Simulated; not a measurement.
Band offset of BeTe/ZnSe (110) on GaAs by the potential line-up, from a (110) superlattice of 7 layers of BeTe and 7 of ZnSe (both in the zinc blende type), in-plane lattice that of GaAs; the cell holds Be7Te7Zn7Se7; the substrate's cell, relaxed on its own mesh, departs from cubic by 0.1 %. Offsets are the edge of ZnSe less that of BeTe.

Levels used, each named beside its values: PBE (plane waves to 420 eV, PAW); r2SCAN (plane waves to 500 eV, PAW); HSE06 (plane waves to 420 eV, PAW). Geometries and values that name no level are of the first. Spin–orbit coupling is left out; with elements this heavy it can move edges by tenths of an eV. Its k-point mesh 6×4×1, Fermi–Dirac width 0.01 eV. HSE06 ran on meshes of its own (4×3×1, 5×4×5); its edges and gaps are taken over the mesh and over extra points off it, mostly where PBE has its edges.

```tsv
quantity (eV)	BeTe	ZnSe
valence edge over the bulk's mean potential (HSE06)	0.420	0.721
conduction edge over the same (HSE06)	3.059	2.955
```

In the superlattice the mean electrostatic potential energy in ZnSe lies -1.107 eV against that in BeTe (PBE).

### Question
Work out the offsets and the type of alignment.

### Answer
Valence: 0.721 − (0.420) + (-1.107) = -0.81 eV. Conduction: 2.955 − (3.059) + (-1.107) = -1.21 eV. The junction is type II (staggered).
